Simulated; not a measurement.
Rock-salt TbN, treated with RPBE (PAW).

Numerical settings: plane-wave cutoff 520 eV, spin-polarised with parallel moments, scalar-relativistic PAW data made under PBE.

Cell (measured lattice):

```xyz
2
Lattice="0.0000 2.4610 2.4610 2.4610 0.0000 2.4610 2.4610 2.4610 0.0000" Properties=species:S:1:pos:R:3 pbc="T T T"
Tb     0.0000     0.0000     0.0000
N      2.4610     2.4610     2.4610
```
Starting moments (μB, in the order of the record's atoms Tb N): 6.0 0.0.

Task: Estimate the magnetic moment (largest site, within a sphere) that the calculation returns.

Result: 
* **magnetic moment (largest site, within a sphere)**: 5.94 μB

Note: the magnetic order was assumed, not searched for or taken from measurement; the 4f shell is treated without U or exact exchange, so its levels and filling can be wrong; cell and atoms aren't relaxed at this level.

Moments are spin moments.

Spin–orbit coupling is not included.

Computed values are for the static lattice.

Computing time: very roughly 2.5 core-minutes.
